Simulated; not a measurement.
Base system: VO₂ in the rutile structure (space group P4_2/mnm, No. 136; ferromagnetic).

```
VO2
1.0
    4.54029     0.00000     0.00000
    0.00000     4.54029     0.00000
    0.00000     0.00000     2.83027
V O
2 4
Direct
  0.00000   0.00000   0.00000
  0.50000   0.50000   0.50000
  0.30031   0.30031   0.00000
  0.80031   0.19969   0.50000
  0.19969   0.80031   0.50000
  0.69969   0.69969   0.00000
```

All numbers come from r2SCAN, scalar-relativistic without spin-orbit coupling.

One change was made to it. Results:

| quantity | base | after |
|---|---|---|
| shortest interatomic distance | 1.910 Å | 1.844 Å |
| c/a ratio | 0.623 | 0.626 |
| density | 4.72 g/cm³ | 5.20 g/cm³ |

Q: Which change produced these results?
A. pressure 15 GPa
B. pressure 75 GPa
C. pressure 3 GPa
D. pressure 30 GPa
E. pressure −2 GPa

A: D, pressure 30 GPa. For comparison, the shortest interatomic distance in the other runs: pressure 3 GPa gives 1.905 Å; pressure −2 GPa gives 1.913 Å; pressure 75 GPa gives 1.775 Å; pressure 15 GPa gives 1.878 Å.

Other magnetic orders, which the real material may have, were not ruled out. Load acts through the strain it causes; cell and atoms are relaxed under it. Stability against distortions was not tested. No other phases were tried under pressure. No Hubbard U is applied, and correlation can decide whether such a compound is a metal.
